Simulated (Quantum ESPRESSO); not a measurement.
Quantum ESPRESSO is run on PO2 (C2/c, 24 atoms in the cell), and the run fails. The aim is a self-consistent single point with DFT, LDA (PZ), plane waves, GBRV 1.5 ultrasoft (LDA) pseudopotentials.

Cell that was meant: a = 6.9047 Å, b = 6.9047 Å, c = 6.8892 Å, α = 95.03°, β = 95.03°, γ = 92.69°.

Part of the input:

```fortran
 ecutrho = 200
 occupations = 'fixed'
 nbnd = 74
 mixing_beta = 0.4
/
&ELECTRONS
 conv_thr = 1.0d-10
/
ATOMIC_SPECIES
P     30.9738  p_lda_v1.5.uspp.F.UPF
O     15.9990  o_lda_v1.2.uspp.F.UPF
```

Log, with long lists cut:

```
     This program is part of the open-source Quantum ESPRESSO suite
     for quantum simulation of materials; please cite

 %%%%%%%%%%%%%%%%%%%%%%%%%%%%%%%%%%%%%%%%%%%%%%%%%%%%%%%%%%%%%%%%%%%%%%%%%%%%%%
     Error in routine  read_namelists (1):
      bad line in namelist &system: " mixing_beta = 0.4" (error could be in the previous line)
 %%%%%%%%%%%%%%%%%%%%%%%%%%%%%%%%%%%%%%%%%%%%%%%%%%%%%%%%%%%%%%%%%%%%%%%%%%%%%%

     stopping ...
```

**Question.** From the messages shown, name the fault and mend the input.

**Answer.** The fault is a keyword in the wrong namelist. Each namelist knows its own keys alone. To fix it, move `mixing_beta` from `&SYSTEM` to `&ELECTRONS`. The program stopped before any SCF iteration.

An input that runs soundly differs in these lines (not the only fix; some lines may just follow from the change or write a value another way):
```diff
  nbnd = 74
- mixing_beta = 0.4
 /
 &ELECTRONS
  conv_thr = 1.0d-10
+ mixing_beta = 0.4
 /
```

With that input, the run converged in 14 iterations: free energy E − TS -8734.0006 eV; top of the valence band (on the code's own zero) 3.00 eV; gap on the k-point mesh 4.19 eV; pressure 4.43 GPa; largest force (vector length) 1.548 eV/Å (DFT, LDA (PZ), plane waves, GBRV 1.5 ultrasoft (LDA) pseudopotentials).

On the sound input: the starting cell comes from a database of computed structures (which also holds hypothetical and non-ambient phases and stackings), without a prior relaxation at this level. Its lattice was rescaled by a random factor within 2.5 % of one. With a pressure of about 4 GPa the cell is away from its equilibrium volume at this level. Forces in this geometry exceed 1 eV/Å.
